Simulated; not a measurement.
For CaO (Fm-3m, No. 225; start mp-1079707), PBEsol (plane waves, PAW) gives:

```
Property                    Value
-------------------  ------------
lattice parameter a       4.767 Å
bulk modulus B0           116 GPa
cohesive energy      5.80 eV/atom
band gap                  3.54 eV
```

What does r²SCAN (plane waves, PAW) give for the same quantities?


- lattice constant a: 4.795 Å (rises by 0.6 %)
- bulk modulus: 117 GPa (stays essentially unchanged)
- cohesive energy: 5.68 eV/atom (falls by 0.12 eV/atom)
- band gap: 4.20 eV (rises by 0.66 eV)

Changes are worked out from the printed values.

Unless a cell is named, each level is at its own relaxed cell (PBEsol 13.54, r²SCAN 13.78 Å³/atom).

Density-functional gaps are differences of (generalised) Kohn–Sham levels.

Caveats: the bulk modulus is −V dP/dV from two relaxed cells at ±2 % in volume (PBEsol, r²SCAN). The program's density-functional and Hartree–Fock values are scalar-relativistic unless marked +SOC, with PAW data made under PBE.

The start mp-1079707 is a Materials Project structure: rocksalt, the ordinary phase of CaO.
